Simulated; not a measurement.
Start from Ba in the bcc (W type) structure (space group Im-3m, No. 229; a = 4.8832 Å; relaxed with 0.1 eV smearing).

The values are results of PBEsol (PAW; 420 eV plane waves; no SOC), not measurements.

For the base:

| Property | Value |
|---|---|
| Pressure | 0.0 GPa |
| Band gap | zero |

One thing is altered: the cell is scaled by 0.9478 in all directions, atoms relaxed at fixed cell.

Task: How does this affect the energy relative to the base?

Result: The energy rises by 44 meV/atom.

Task: Estimate the effect on the pressure.

Result: The pressure goes from zero to 1.8 GPa.

Task: Predict the new band gap.

Result: The band gap is still zero.

The cells carry an imposed strain or load. Whether these cells are dynamically stable was not tested. The base started in Cmcm and relaxed to Im-3m at this level.
